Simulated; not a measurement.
AgBr, response to strain

The reference is AgBr in the rock salt structure (space group Fm-3m, No. 225; a = 5.785 Å). Axes: x, y, z lie along the cube axes.

Strains are applied to the cell and any free atomic positions relax; under biaxial strain the out-of-plane vector relaxes too; under stress the whole cell relaxes.

Level of theory: r2SCAN, PAW, cutoff 500 eV, scalar-relativistic without spin-orbit coupling.

Notes on the quantities. energy relative to the base: free energy F.

```tsv
case	band gap	energy relative to the base	electron mass	gap character	space group
base	1.29 eV	0 meV/atom	0.22 mₑ (at Γ)	indirect, L → Γ	Fm-3m (No. 225)
biaxial strain −0.52 %, plane normal [001], relaxed out of plane	1.26 eV	+0.3 meV/atom	0.22 mₑ (at Γ)	indirect, N → Γ	I4/mmm (No. 139)
biaxial strain +2.36 %, plane normal [001], relaxed out of plane	1.17 eV	+4.7 meV/atom	0.20 mₑ out of plane, 0.23 mₑ in plane (at Γ)	indirect, N → Γ	I4/mmm (No. 139)
isotropic strain −3.71 %	1.32 eV	+50 meV/atom	0.21 mₑ (at Γ)	indirect, L → Γ	Fm-3m (No. 225)
isotropic strain −0.93 %	1.29 eV	+2.8 meV/atom	0.22 mₑ (at Γ)	indirect, L → Γ	Fm-3m (No. 225)
isotropic strain +2.95 %	1.31 eV	+24 meV/atom	0.22 mₑ (at Γ)	indirect, L → Γ	Fm-3m (No. 225)
uniaxial strain ε_xx = +1.38 %	1.25 eV	+0.9 meV/atom	0.22 mₑ (at Γ)	indirect, N → Γ	I4/mmm (No. 139)
uniaxial strain ε_yy = +0.97 %	1.26 eV	+0.5 meV/atom	0.22 mₑ (at Γ)	indirect, N → Γ	I4/mmm (No. 139)
uniaxial strain ε_yy = +1.28 %	1.25 eV	+0.8 meV/atom	0.22 mₑ (at Γ)	indirect, N → Γ	I4/mmm (No. 139)
uniaxial stress, 1 GPa compression along z	1.21 eV	+1.5 meV/atom	0.21 mₑ along z, 0.22 mₑ across (at Γ)	indirect, N → Γ	I4/mmm (No. 139)
```

Masses are band curvatures over ±0.01 Å⁻¹ around the edge. Stability under load was not tested beyond the relaxation. Labels are those of the standard path for the cell's own space group.
